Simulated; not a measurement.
The parent structure is CdS in the zinc blende structure (space group F-43m, No. 216; a = 5.927 Å). Axes: x, y, z lie along the cube axes.

Level of theory: PBE (PAW, spin-orbit coupling left out), earlier PAW set.

Strains are applied to the cell and any free atomic positions relax; under biaxial strain the out-of-plane vector relaxes too.

One change was made to it. Results:

```json
[
 {"quantity": "shortest interatomic distance", "base": "2.567 Å", "after": "2.559 Å"},
 {"quantity": "gap character", "base": "direct at Γ", "after": "direct at Γ"},
 {"quantity": "energy relative to the base (free energy F)", "base": "0 meV/atom", "after": "+2.9 meV/atom"}
]
```

Which of these changes matches the shifts?
(A) biaxial strain +2.39 %, plane normal [110], relaxed out of plane
(B) isotropic strain +4.69 %
(C) biaxial strain −2.41 %, plane normal [001], relaxed out of plane
(D) strain tensor (xx, yy, zz, yz, xz, xy) = (−2.96, +1.21, −0.24, −0.79, +0.80, −0.24) %
(E) strain tensor (xx, yy, zz, yz, xz, xy) = (−1.06, −0.59, +1.24, −1.49, +0.50, −0.59) %

E, strain tensor (xx, yy, zz, yz, xz, xy) = (−1.06, −0.59, +1.24, −1.49, +0.50, −0.59) %. For comparison, the energy relative to the base in the other runs: biaxial strain +2.39 %, plane normal [110], relaxed out of plane gives +7.9 meV/atom; biaxial strain −2.41 %, plane normal [001], relaxed out of plane gives +4.7 meV/atom; strain tensor (xx, yy, zz, yz, xz, xy) = (−2.96, +1.21, −0.24, −0.79, +0.80, −0.24) % gives +4.3 meV/atom; isotropic strain +4.69 % gives +73 meV/atom.

A biaxial case was relaxed in a doubled cell and then solved in the primitive one. Stability against distortions was not tested. k-point labels follow each cell's own Brillouin zone.
